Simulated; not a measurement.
# Effective masses and thermopower of SiC under load (space group F-43m)

Given:

```xyz
2
Lattice="0.0000 2.1956 2.1956 2.1956 0.0000 2.1956 2.1956 2.1956 0.0000" Properties=species:S:1:pos:R:3 pbc="T T T"
Si     0.0000     0.0000     0.0000
C      1.0978     1.0978     1.0978
```

Method: r2SCAN with spin-orbit coupling, rigid bands (plane waves, PAW). Condition of this run: hydrostatic pressure of -5 GPa (compression positive) (the target of the relaxation). Geometry: cell and atoms relaxed with PBEsol, then loaded as said.

The band gap comes out as 1.73 eV. The electron conductivity mass (300 K, dilute) is 0.30 mₑ and the hole conductivity mass (300 K, dilute) comes out as 0.68 mₑ. The effective density of states N_c (300 K) is 1.4e19 cm⁻³, the effective density of states N_v (300 K) comes out as 1.2e20 cm⁻³ and the density-of-states mass, electrons is 0.69 mₑ. The density-of-states mass, holes comes out as 2.9 mₑ and the Seebeck coefficient, n-type 1e19 cm⁻³, 300 K is -249 μV/K. The best n-type power factor at 300 K for τ = 10 fs (best axis; densities from 1e16 to 1e21 cm⁻³ tried, whether or not they can be reached) is 7.6 μW/(cm·K²) at 3e19 cm⁻³ and the Seebeck coefficient, p-type 1e19 cm⁻³, 300 K comes out as 436 μV/K. The best p-type power factor at 300 K for τ = 10 fs (best axis; densities from 1e16 to 1e21 cm⁻³ tried, whether or not they can be reached) is 30 μW/(cm·K²) at 3e20 cm⁻³.

Rigid bands; masses and Seebeck coefficients take one relaxation time τ for all states and one kind of carrier; polarons and phonon drag are left out. Geometry: cell and atoms relaxed with PBEsol.
